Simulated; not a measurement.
**Step by step: formation energy of CdTe (Imm2) from the elements**

This concerns the formation energy of CdTe (Imm2) from the elements. Reaction: Te (P3₁21) + Cd (hcp) → CdTe (Imm2). The sign is products less reactants. The value is per atom of the solid.

CdTe (Imm2), 4 atoms in the cell, is zinc-blende CdTe under an imposed orthorhombic strain, not a phase of its own: lattice held at the given values, atoms relaxed. Conventional cell: a = 4.4906 Å, b = 4.7624 Å, c = 6.3507 Å, α = β = γ = 90.00°.

Method: PAW, neutral cells at 0 K with nuclei at rest, on structures from PBE+D3(BJ). The program runs with its default PAW set. Other levels take these structures. The lattices are those relaxed with PBE+D3(BJ) or held as stated, so at other levels the solids can be strained. A dispersion term (D3(BJ), or D4 for r2SCAN) was computed beside these levels and is taken off wherever the name lacks it. The runs are scalar-relativistic, without spin-orbit coupling.

Total energies of the cells in eV, at zero smearing width. They compare only within one column; the weights balance every element.

```tsv
cell	atoms	weight	r2SCAN
CdTe (Imm2)	4	+3/2	-30528.22268
Te (P3₁21)	3	−1	-20984.36410
Cd (hcp)	2	−3/2	-16536.35203
```

r2SCAN: 3/2 × (-30528.22268) − (-20984.36410) − 3/2 × (-16536.35203) = -3.442 eV; dividing by 6 atoms gives -0.57 eV/atom.

What follows from the r2SCAN value: A formula unit of CdTe has 2 atoms, so it forms with -0.5736 × 2 = -1.147 eV, or -110.7 kJ/mol at 96.485 kJ/mol per eV.
